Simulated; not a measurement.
# Worked example: self-consistent single point of LiMn2F6 (P4_2/mnm, 18 atoms in the cell) in the unnamed code

Computed with LDA (PW92), default PAW files made with PBE (plane waves; the unnamed code).

Input as run:

Unnamed-code input:
```yaml
# LiMn2F6
crystal:
  lattice:
    - [4.745247, 0.000000, 0.000000]
    - [0.000000, 4.745247, 0.000000]
    - [0.000000, 0.000000, 9.620018]
  atoms:
    - { symbol: Li, position: [0.000000, 0.000000, 0.000000] }
    - { symbol: Li, position: [0.500000, 0.500000, 0.500000] }
    - { symbol: Mn, position: [0.500000, 0.500000, 0.165920], spin: 4.0 }
    - { symbol: Mn, position: [0.500000, 0.500000, 0.834080], spin: 4.0 }
    - { symbol: Mn, position: [0.000000, 0.000000, 0.665920], spin: 4.0 }
    - { symbol: Mn, position: [0.000000, 0.000000, 0.334080], spin: 4.0 }
    - { symbol: F, position: [0.303260, 0.696740, 0.000000] }
    - { symbol: F, position: [0.696740, 0.303260, 0.000000] }
    - { symbol: F, position: [0.803260, 0.803260, 0.500000] }
    - { symbol: F, position: [0.196740, 0.196740, 0.500000] }
    - { symbol: F, position: [0.202610, 0.202610, 0.167330] }
    - { symbol: F, position: [0.797390, 0.797390, 0.832670] }
    - { symbol: F, position: [0.297390, 0.702610, 0.667330] }
    - { symbol: F, position: [0.702610, 0.297390, 0.332670] }
    - { symbol: F, position: [0.797390, 0.797390, 0.167330] }
    - { symbol: F, position: [0.202610, 0.202610, 0.832670] }
    - { symbol: F, position: [0.702610, 0.297390, 0.667330] }
    - { symbol: F, position: [0.297390, 0.702610, 0.332670] }
basis:
  ecutwfc: 420.0
kpoints:
  mp_grid: { grid: [6, 6, 3] }
hamiltonian:
  xc: lda
  pseudopotentials: { kind: paw }
magnetization:
  spin_polarized: true
scf:
  occupations: { method: cold, width: 0.2 }
output:
  forces: true
  eigenvalues: true
  stress: true
```

Output (repeated stretches shortened):

```
WARN dft: RAYON_NUM_THREADS=1 ignored (pool sized by the plan → 1); use --threads N
Pseudopotentials: kind: paw
Pseudopotential: Li, paw, valence charge 3
Pseudopotential: Mn, paw, valence charge 15
Pseudopotential: F, paw, valence charge 7
Crystal: 18 atoms, lattice volume = 216.617 Å³
Basis set: ecut = 420 eV, 4201 PW (Γ)
Bands: 101, of which v1, the nominal top of the filled ones, is band 75 counted from 1 (74 counted from 0)
Symmetry: 16 space group operations
Space group: P42/mnm (ITA 136), of the structure as read, at distance tolerance 6.0e-5 Å
Magnetic group: BNS 136.495 (UNI 1155), of the structure as read, at distance tolerance 6.0e-5 Å
k-points: 20 of 108
PAW frozen core: Mn, regenerated for the run's functional, and the local potential with it
PAW frozen core: F, regenerated for the run's functional, and the local potential with it
Initial density: superposition of atomic densities (chi_scale 0.1, normalization cell, long waves kept (reshape's long-wave potential 0.16 eV rms))
Starting moments: Σ|m| = 16 μB on 4 of 18 sites
Initial wavefunctions: pseudopotential atomic-orbital guess
Eigensolver: davidson
Functional: x = slater, c = lda
SCF iter   1: F=—  HF=-25325.281263 eV  |F-HF|=—  |Δ(HF+E_count)|=         —  Δρ=2.52e-1 (↑1.45e-1 ↓2.52e-1)  dr2=3.20e2  dr2_m=8.94e0  M=9.785 μB ∫|m|=10.382 μB  β_m=0.30  ethr=3.10e-3  ⟨swp⟩=5.0  Hψ=14729  notcnv=0  defer=222
Mixer restart at iter 1: flushing history
all-band conjugate gradients solve this SCF's bands
preconditioner: auto → Kerker (q_TF=auto, 2.566 Å⁻¹)
spin=Collinear: Kerker preconditioning applied to the charge; magnetization (m = ρ↑ − ρ↓) channel mixes plain (no charge-response kernel on spin).
SCF iter   2: F=—  HF=-25306.705133 eV  |F-HF|=—  |Δ(HF+E_count)|=    1.86e1  Δρ=7.71e-2 (↑7.71e-2 ↓3.65e-2)  dr2=1.30e1  dr2_m=5.17e0  M=18.000 μB ∫|m|=18.012 μB  β_m=0.31  ethr=3.10e-3  ⟨swp⟩=4.0  Hψ=9815  notcnv=0  defer=500
   [... lines left out ...]
SCF iter  13: F=—  HF=-25302.701916 eV  |F-HF|=—  |Δ(HF+E_count)|=   1.70e-5  S|Δr|=    0.00e0  Δρ=3.28e-5 (↑3.28e-5 ↓2.16e-5)  dr2=7.90e-6  dr2_m=2.55e-7  M=18.000 μB ∫|m|=18.039 μB  β_m=0.86  ethr=5.07e-8  ⟨swp⟩=2.1  Hψ=5388  notcnv=0  defer=472
SCF iter  14: F=—  HF=-25302.701915 eV  |F-HF|=—  |Δ(HF+E_count)|=   4.94e-7  S|Δr|=    0.00e0  Δρ=2.09e-5 (↑2.09e-5 ↓1.73e-5)  dr2=2.72e-6  dr2_m=4.27e-8  M=18.000 μB ∫|m|=18.039 μB  β_m=0.80  ethr=5.26e-9  ⟨swp⟩=2.0  Hψ=5373  notcnv=0  defer=472
SCF iter  15: F=—  HF=-25302.701915 eV  |F-HF|=—  |Δ(HF+E_count)|=   3.31e-7  S|Δr|=    0.00e0  Δρ=7.58e-6 (↑7.32e-6 ↓7.58e-6)  dr2=4.91e-7  dr2_m=6.33e-9  M=18.000 μB ∫|m|=18.039 μB  β_m=0.79  ethr=1.82e-9  ⟨swp⟩=2.0  Hψ=5533  notcnv=0  defer=472
SCF iter  16: F=-25302.701915 eV  HF=-25302.701915 eV  |F-HF|=4.84e-9  |Δ(HF+E_count)|=   3.49e-8  S|Δr|=    0.00e0  Δρ=1.77e-6 (↑1.57e-6 ↓1.77e-6)  dr2=3.37e-8  dr2_m=1.26e-9  M=18.000 μB ∫|m|=18.039 μB  ethr=6.67e-11  ⟨swp⟩=11.3  Hψ=20553  notcnv=0
SCF 1 converged in 16 iterations: F = -25302.701915 eV  dr2 = 3.37e-8
Stability not checked (fill_not_monotonic)
SCF converged after 16 iterations
Magnetization: 18.0000 μB (84.0000 up, 66.0000 down)
Absolute magnetization: 18.0433 μB (∫|ρ↑−ρ↓|, with the PAW one-centre terms)
Spin contamination: 0.0825 ħ² per cell (⟨S²⟩ above its minimum at these occupations)
Per-site moments (μB) at R_I (Å): [(0.003001088839234917, 0.8394849306312141), (0.003001088839234643, 0.839484930631214), (3.7070302102175576, 0.8232545992744147), (3.7070302102175576, 0.8232545992744147), (3.7070302102175536, 0.8232545992744149), [...]
Free energy (F): -25302.701915 eV
Harris-Foulkes:  -25302.701915 eV  (|F-HF|=4.84e-9)
Internal energy: -25302.719499 eV  (E = F + TS)
E sigma→0 (E₀):  -25302.707776 eV
Entropy (-TS):   0.017584 eV (0.977 meV/atom)
Fermi energy:    4.834706 eV
--- Per-component energies (eV) ---
  E_band       = -2148.622412
  E_kinetic    = 3674.353833
  E_local      = -17655.854523  (includes V_loc(G=0)·N_el)
  E_nonlocal   = 1859.852988
  E_hartree    = 6902.621331
  E_xc         = -1387.895286
  E_vxc        = -1793.251037  (∫ρ·V_xc dr)
  E_paw        = -7270.056558  (= ΣΔE_a)
  E_vpaw       = -2038.982870  (= ΣTr[D̂ρ^β])
  E_aug_tail   = 0.024208  (compensation charges beyond the density's cutoff)
  E_ewald      = -11428.660325
  E_core_change = 2.894833  (= ΣΔE_core)
  E_smearing   = 0.017584  (= −TS)
  E_closure    = 0.000000  (closes the sum)
  Σ components = -25302.701915   (vs F -25302.701915, Δ=0.00e0)
--- Forces (eV/Å), atoms counted from 1 ---
  atom   1  Li     0.00000000    -0.00000000     0.00000000
  atom   2  Li     0.00000000     0.00000000     0.00000000
  atom   3  Mn     0.00000000     0.00000000    -0.05888036
  atom   4  Mn     0.00000000     0.00000000     0.05888036
  atom   5  Mn    -0.00000000     0.00000000    -0.05888036
  atom   6  Mn    -0.00000000     0.00000000     0.05888036
   [... lines left out ...]
--- Stress (GPa, compression-positive) ---
      -10.820951       0.000000       0.000000
        0.000000     -10.820951       0.000000
        0.000000       0.000000     -12.296081
  P = ⅓ Tr σ = -11.3127 GPa (-113.127 kbar)
  The stress holds the Pulay correction. Without it, at fixed plane waves, as pw.x and ABINIT print it: P = -12.2534 GPa
--- Band table (eV; the first three rows and the last of 40) ---
  k-point 0 ↑: bands = ["-76.0094", "-76.0091", "-76.0085", "-76.0081", "-45.1764", "-45.1764", "-45.1754", "-45.1754", "-45.0667", "-45.0653", "-45.0507", "-45.0492", "-45.0215", "-45.0215", "-45.0189", "-45.0189", "-38.1270", "-38.1270", [...]
  k-point 1 ↑: bands = ["-76.0094", "-76.0092", "-76.0084", "-76.0082", "-45.1764", "-45.1764", "-45.1754", "-45.1754", "-45.0664", "-45.0657", "-45.0503", "-45.0496", "-45.0215", "-45.0215", "-45.0189", "-45.0189", "-38.1270", "-38.1270", [...]
  k-point 2 ↑: bands = ["-76.0094", "-76.0091", "-76.0085", "-76.0082", "-45.1764", "-45.1764", "-45.1754", "-45.1754", "-45.0666", "-45.0654", "-45.0506", "-45.0493", "-45.0215", "-45.0215", "-45.0190", "-45.0190", "-38.1270", "-38.1270", [...]
  k-point 19 ↓: bands = ["-71.5278", "-71.5278", "-71.5267", "-71.5267", "-40.9504", "-40.9504", "-40.9490", "-40.9490", "-40.6853", "-40.6853", "-40.6636", "-40.6636", "-40.5769", "-40.5769", "-40.5730", "-40.5730", "-38.1214", "-38.1214", [...]
```

The run converged in 16 iterations.

The starting cell comes from a database of computed structures (which also holds hypothetical and non-ambient phases and stackings), without a prior relaxation at this level. Its lattice was rescaled by a random factor within 2.5 % of one. The magnetic order is the one reached from the typed start; others were not searched systematically. With a pressure of about -11 GPa the cell is away from its equilibrium volume at this level. The unnamed code's pressure includes its estimate of the finite-basis (Pulay) stress. Without the estimate this run gives -12.25 GPa.

Cost on one core of a shared machine: roughly 80 s.
